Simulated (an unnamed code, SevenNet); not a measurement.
Elastic constant C11 of CsCl-type CsCl: levels of theory against measurement

Reference value: 36.4 GPa (measured, temperature not stated, no zero-point or thermal correction; as tabulated in Liu et al. (2023), arXiv:2002.00005).

```json
[
 {"level (code)": "SevenNet-0 (SevenNet)", "value (GPa)": "27.9", "cell (Å³/atom)": "37.29", "difference (%)": "-23"},
 {"level (code)": "LDA (unnamed code)", "value (GPa)": "44.4", "cell (Å³/atom)": "31.28", "difference (%)": "+22"},
 {"level (code)": "PBE (unnamed code)", "value (GPa)": "32.4", "cell (Å³/atom)": "37.19", "difference (%)": "-11.0"},
 {"level (code)": "r²SCAN (unnamed code)", "value (GPa)": "37.0", "cell (Å³/atom)": "35.48", "difference (%)": "+1.6"},
 {"level (code)": "PBE0 (unnamed code)", "value (GPa)": "34.5", "cell (Å³/atom)": "36.23", "difference (%)": "-5.2"}
]
```

The reference's temperature isn't stated, so close values are not ranked against it.

The reference has no zero-point or thermal correction, while the calculations are for a static lattice, so the differences are not the levels' errors alone. A static lattice is as a rule stiffer than a warm one, by over a tenth in soft solids.  Each level is taken at its own relaxed cell. Cutoffs differ between the levels. The unnamed code's density-functional and Hartree–Fock values are scalar-relativistic unless marked +SOC, with PAW data made under PBE.

Machine-learned potentials (SevenNet-0) are trained on DFT data, which may include these solids.

Differences are worked out from the printed values.

The unnamed code is an electronic-structure program.
